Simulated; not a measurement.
CsCl (B2 (CsCl type)), {100} plane, cut in the gap of 2.10 Å between Cl and Cs layers, slip along <110>. One fault in a tilted cell, atoms relaxed along the normal alone, height held. The relaxation kept the symmetry of its start, so a lower minimum of less symmetry isn't excluded. Γ-centred 6×6×2 mesh, Fermi-Dirac smearing of 0.05 eV. On the geometry relaxed with PBE (plane waves, PAW), PBE's highest fault energy of the shifts 1/6, 1/3, 1/2 and 2/3 is 0.35 J/m². Scalar-relativistic, no spin-orbit coupling.

Q: What does r2SCAN give on the same geometry, and which way does PBE differ? What does the single point cost against one with a GGA (PBEsol)?

A: 0.40 J/m²: PBE lies below it by 12 %. The others differ from it by -58 % (LDA), -40 % (PBEsol). A single point costs under twice PBEsol's. r2SCAN is a yardstick, not the exact value, and runs at PBE's lattice, where the bulk stands at -2.7 GPa in LDA, -1.4 GPa in PBEsol, -0.8 GPa in r2SCAN.
